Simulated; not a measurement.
Start from CaSe in the rock salt structure (space group Fm-3m, No. 225).

```yaml
crystal:
  lattice:
    - [0.00000, 2.93425, 2.93425]
    - [2.93425, 0.00000, 2.93425]
    - [2.93425, 2.93425, 0.00000]
  atoms:
    - { symbol: Ca, position: [0.00000, 0.00000, 0.00000] }
    - { symbol: Se, position: [0.50000, 0.50000, 0.50000] }
```

Cartesian axes are those of the cell as printed.

Level of theory: DFT with PBEsol, PAW potentials and a 420 eV plane-wave cutoff, scalar-relativistic without spin-orbit coupling.

Perturbation: tensor shear ε_xy = +1.71 % (engineering shear γ = 0.0342), atoms relaxed at fixed cell.

Question: Predict the stress tensor and what it implies for the stiffness.

Answer: Stress of the strained cell less that of the base (GPa, compression positive):
```
   0.02   -0.94    0.00
  -0.94    0.02    0.00
   0.00    0.00   -0.03
```

Then −Δσ/γ with γ = 2ε = 0.0342 gives secant stiffness values (nonlinear terms included at this strain): C66 ≈ 27 GPa.

No phonon test of stability was made.
